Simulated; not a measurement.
Migration barriers of interstitials in covalent semiconductors: PBE bands (plane waves to 420 eV, PAW, climbing-image NEB) beside the CHGNet universal potential on its own band (it has no charge state). Forward barriers of single hops from the lowest site run, static nuclei, no finite-size correction. The rows are a random draw from the bands that converged and passed our checks of state and shape. Saddle orders were checked for a part of the study's bands only and are not shown. Charge states are imposed.

| Defect | Route | Hop (Å), direction in the unit cell | End over start, densest mesh run (eV) | Cell and PBE mesh | CHGNet k-points | PBE (eV) |
|---|---|---|---|---|---|---|
| interstitial Mg in zinc-blende AlP, charge +2 | Mg moves farthest | 2.38 along (-0.25, -0.25, -0.25) | 0.32 | 64 sites, 2×2×2 shifted | none | 1.13 |
| interstitial Zn in zinc-blende AlAs, charge +2 | Zn moves farthest | 2.45 along (0.24, 0.24, -0.26) | 0.44 | 64 sites, one k-point at (0.250, 0.250, 0.250) | none | 0.49 |
| interstitial Na in silicon, charge +1 | Na moves farthest | 2.36 along (0.25, -0.25, -0.25) | 0.00 | 64 sites, 2×2×2 shifted | none | 1.11 |
| interstitial Be in 4H silicon carbide, charge +2 | Be moves farthest | 2.80 along (0.00, 0.00, 0.28) | 0.80 | 72 sites, Γ | none | 2.55 |
| interstitial Al in zinc-blende AlP, charge +3 | Al moves farthest | 2.38 along (-0.25, 0.25, 0.25) | 0.85 | 64 sites, 2×2×2 shifted | none | 1.27 |
| interstitial Be in 4H silicon carbide, charge +2 | Be moves farthest | 3.10 along (1.00, 0.00, 0.00) | 0.00 | 72 sites, Γ | none | 2.50 |
| interstitial Be in 4H silicon carbide, charge +2 | Be moves farthest | 2.88 along (0.67, 0.33, -0.22) | 0.80 | 72 sites, Γ | none | 2.56 |
| interstitial Li in zinc-blende AlAs, charge +1 | Li moves farthest | 2.49 along (-0.25, 0.25, 0.25) | 0.28 | 64 sites, one k-point at (0.250, 0.250, 0.250) | none | 0.62 |

What does CHGNet give for each row, and how does it differ from PBE over these rows?

In the order of the rows: 0.50, 0.09, 0.59, 1.44, 0.29, 1.61, 1.64, 0.19 eV. Against PBE it lies higher in 0 of 8 rows and lower in 8 (differences over 0.07 eV). The mean difference is -0.73 eV (median -0.76) and the mean size 0.73 eV; the largest, -1.11 eV, is in row 4.
